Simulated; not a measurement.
## A computed series for ZnSiP2: response to strain

Base system: ZnSiP2 in the chalcopyrite structure (space group I-42d, No. 122).

```
ZnSiP2
1.0
   -2.70926     2.70926     5.26983
    2.70926    -2.70926     5.26983
    2.70926     2.70926    -5.26983
Zn Si P
2 2 4
Direct
  0.00000   0.00000   0.00000
  0.75000   0.25000   0.50000
  0.50000   0.50000   0.00000
  0.25000   0.75000   0.50000
  0.87500   0.85768   0.48268
  0.14232   0.62500   0.01732
  0.37500   0.39232   0.51732
  0.60768   0.12500   0.98268
```

Cartesian axes are those of the cell as printed.

Strains are applied to the cell and any free atomic positions relax.

The values are results of an electronic-structure code, PBE, PAW, cutoff 420 eV, spin-orbit coupling left out, not measurements.

Computed cases, in order: uniaxial strain ε_xx = −3.00 %; uniaxial strain ε_xx = −2.25 %; uniaxial strain ε_xx = −1.50 %; uniaxial strain ε_xx = −0.75 %; the unstrained base.

Q: Between which two neighbouring cases does the gap turn between direct and indirect?

A: Between uniaxial strain ε_xx = −1.50 % (1.36 eV, indirect, Γ → X–F₂ (33 % along)) and uniaxial strain ε_xx = −0.75 % (1.37 eV, direct at Γ). The whole series: uniaxial strain ε_xx = −3.00 %: 1.26 eV, indirect, Γ → X–F₂ (33 % along); uniaxial strain ε_xx = −2.25 %: 1.32 eV, indirect, Γ → X–F₂ (33 % along); uniaxial strain ε_xx = −1.50 %: 1.36 eV, indirect, Γ → X–F₂ (33 % along); uniaxial strain ε_xx = −0.75 %: 1.37 eV, direct at Γ; the unstrained base: 1.36 eV, direct at Γ.

No phonon test of stability was made. Labels are those of the standard path for the cell's own space group.
